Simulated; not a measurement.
**FeNi, magnetic orders**

The parent structure is FeNi (space group P4/mmm, No. 123; ferromagnetic).

```xyz
2
Lattice="2.4674 0.0000 0.0000 0.0000 2.4674 0.0000 0.0000 0.0000 3.5340" Properties=species:S:1:pos:R:3 pbc="T T T"
Fe     0.0000     0.0000     0.0000
Ni     1.2337     1.2337     1.7670
```

Each order is relaxed in cell and atoms; arrows give the starting signs on the magnetic atoms.

Calculations: PBEsol, without spin-orbit coupling.

Notes on the quantities. energy relative to the base: σ→0; to 0.01 eV only: unlike meshes or grids; space group: of the atoms, moments ignored; the Pmmm cells are so slightly distorted that they count as P4/mmm at a tolerance of 0.01 Å.

```csv
change,energy relative to the base,space group,shortest interatomic distance
base,0.00 eV/atom,P4/mmm (No. 123),2.467 Å
"↑↓↑↓ start, q = (0, 1/2, 0), 4 atoms",+0.08 eV/atom,Pmmm (No. 47),2.462 Å
non-magnetic,+0.22 eV/atom,P4/mmm (No. 123),2.403 Å
"↑↓↑↑ start, q = (0, 1/2, 0), 4 atoms",+0.08 eV/atom,Pmmm (No. 47),2.462 Å
```

Both antiparallel starts ended in the same state, with opposite moments of 2.3 μB on the Fe atoms and none on Ni. Other magnetic orders, which the real material may have, were not ruled out. Stability against distortions was not tested. Spin-polarised in the final run: ↑↓↑↓ start, q = (0, 1/2, 0), 4 atoms, base and ↑↓↑↑ start, q = (0, 1/2, 0), 4 atoms; the other runs are not.
